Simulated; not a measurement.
Consider PtSe₂ in the CdI2 type structure (space group P-3m1, No. 164; layered; relaxed with 0.1 eV smearing).

```yaml
crystal:
  lattice:
    - [3.73853, 0.00000, 0.00000]
    - [-1.86927, 3.23766, 0.00000]
    - [0.00000, 0.00000, 4.63504]
  atoms:
    - { symbol: Pt, position: [0.00000, 0.00000, 0.00000] }
    - { symbol: Se, position: [0.33333, 0.66667, 0.27201] }
    - { symbol: Se, position: [0.66667, 0.33333, 0.72799] }
```

Cartesian axes are those of the cell as printed.

Method: Kohn–Sham DFT with the PBEsol-D3(BJ) functional, run with PAW and 420 eV plane waves, without spin-orbit coupling.

For the base:

```
Property                         Value
-----------------------------  -------
Shortest interatomic distance  2.500 Å
```

The change: biaxial strain +2.50 %, plane normal [001], relaxed out of plane (Cartesian); in-plane vectors clamped, the third vector and the atoms free.

**Question.** Estimate the effect on the shortest interatomic distance.

**Answer.** The shortest interatomic distance goes up by 0.021 Å to 2.521 Å.

**Question.** How does this affect the ratio −ε⊥/ε∥?

**Answer.** The ratio −ε⊥/ε∥ amounts to 1.22.

Whether these cells are dynamically stable was not tested. All final runs are without spin polarisation.
